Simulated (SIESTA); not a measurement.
**One base run on Ba3In2As4 (P1, 18 atoms in the cell) and variants with one or more settings moved**

```yaml
crystal:
  lattice:
    - [7.15800, -5.56535, 0.00000]
    - [7.15800, 5.56535, 0.00000]
    - [-0.03095, 0.00000, 7.20923]
  atoms:
    - { symbol: Ba, position: [0.59924, 0.40271, 0.25185] }
    - { symbol: Ba, position: [0.40218, 0.59763, 0.74580] }
    - { symbol: Ba, position: [0.00423, 0.75526, 0.03767] }
    - { symbol: Ba, position: [0.25207, 0.99405, 0.47188] }
    - { symbol: Ba, position: [0.99610, 0.23930, 0.95694] }
    - { symbol: Ba, position: [0.74709, 0.00713, 0.54430] }
    - { symbol: In, position: [0.17953, 0.41403, 0.41740] }
    - { symbol: In, position: [0.57458, 0.83008, 0.08648] }
    - { symbol: In, position: [0.82394, 0.57950, 0.58847] }
    - { symbol: In, position: [0.41545, 0.18452, 0.91241] }
    - { symbol: As, position: [0.25095, 0.43141, 0.07005] }
    - { symbol: As, position: [0.56847, 0.74384, 0.42283] }
    - { symbol: As, position: [0.74703, 0.56834, 0.93221] }
    - { symbol: As, position: [0.43618, 0.25653, 0.56924] }
    - { symbol: As, position: [0.94109, 0.29177, 0.46826] }
    - { symbol: As, position: [0.71465, 0.05626, 0.02328] }
    - { symbol: As, position: [0.06098, 0.70882, 0.52395] }
    - { symbol: As, position: [0.28625, 0.93879, 0.97696] }
```

Base run A: LDA PW92, numerical atomic orbitals DZP, PseudoDojo LDA standard norm-conserving potentials (rewritten from UPF to PSML) run with SIESTA, self-consistent single point.

Its settings: XC.functional = LDA; XC.authors = PW92; potentials = PseudoDojo LDA standard; PAO.BasisSize = DZP; PAO.EnergyShift = 0.01 Ry; MeshCutoff = 400 Ry; kgrid.MonkhorstPack = 2 2 3; OccupationFunction = FD; ElectronicTemperature = 580.23 K; MaxSCFIterations = 150; SCF.Mixer.Method = Broyden; SCF.Mixer.Weight = 0.1; SCF.Mixer.History = 8; SCF.DM.Tolerance = 1.0E-05.

The starting cell comes from a database of published, mostly measured structures (it also holds non-ambient and calculated ones), without a prior relaxation at this level. Its atoms were displaced at random from the sites of space group no. 15. Values carry the incompleteness of an atom-centred basis. The basis of the alkali or alkaline-earth atoms may lack their empty d shell, which can raise the gap.

ΔF is the free energy per atom less that of run A. A dash stands where there is no value to compare (another energy zero or no entropy term, no result, no spin, no clean gap, or a mesh too coarse for one). Total energies depend on the potentials, the functional and any Hubbard or dispersion term, so they are compared only between runs that share all of them.

Runs:
- B: XC.functional: LDA → GGA; XC.authors: PW92 → BLYP; pseudopotentials: PseudoDojo LDA standard → PseudoDojo PBE standard [GGA BLYP]
- C: XC.functional: LDA → GGA; XC.authors: PW92 → WC; pseudopotentials: PseudoDojo LDA standard → PseudoDojo PBE standard [GGA WC]
- D: kgrid.MonkhorstPack: 2 2 3 → 2 2 3 shifted by 0.0 0.0 0.5
- E: MeshCutoff: 400 Ry → 460 Ry
- F: SCF.DM.Tolerance: 1.0E-05 → default; SCF.DM.Converge: default → false; SCF.H.Converge: default → false; SCF.FreeE.Converge: default → true; SCF.FreeE.Tolerance: default → 1.0E-10 eV
- G: lattice scaled by 0.97
- H: PAO.BasisSize: DZP → TZDP
- I: PAO.SplitNorm: default → 0.05

```
run  ΔF (meV/atom)  pressure (GPa)  largest force (eV/Å)  gap on the mesh (eV)  basis size
---  -------------  --------------  --------------------  --------------------  ----------
A             0.00            0.48                 0.695                 0.494         270
B                –            6.66                 0.998                 0.733         270
C                –            2.04                 0.775                 0.563         270
D             -3.1            0.49                 0.709                 1.273         270
E             0.00            0.48                 0.695                 0.494         270
F             0.00            0.48                 0.695                 0.494         270
G             52.9            6.02                 0.990                 0.850         270
H                –           -0.31                 0.743                 0.501         402
I             10.7            0.59                 0.703                 0.529         270
```

Run I against A: The free energy goes up by 10.7 meV/atom, the pressure goes from 0.48 to 0.59 GPa, the largest force hardly changes (0.695 to 0.703 eV/Å) and the gap on the mesh goes from 0.494 to 0.529 eV.

Run D against A: The free energy goes down by 3.1 meV/atom, the pressure moves little (0.48 to 0.49 GPa), the largest force goes from 0.695 to 0.709 eV/Å and the gap on the mesh goes from 0.494 to 1.273 eV. The shifted mesh leaves out Γ, which run A's mesh holds, so this jump comes from the sampling and isn't a change of the crystal's band gap.

Run C against A: The pressure goes from 0.48 to 2.04 GPa, the largest force goes from 0.695 to 0.775 eV/Å and the gap on the mesh goes from 0.494 to 0.563 eV.
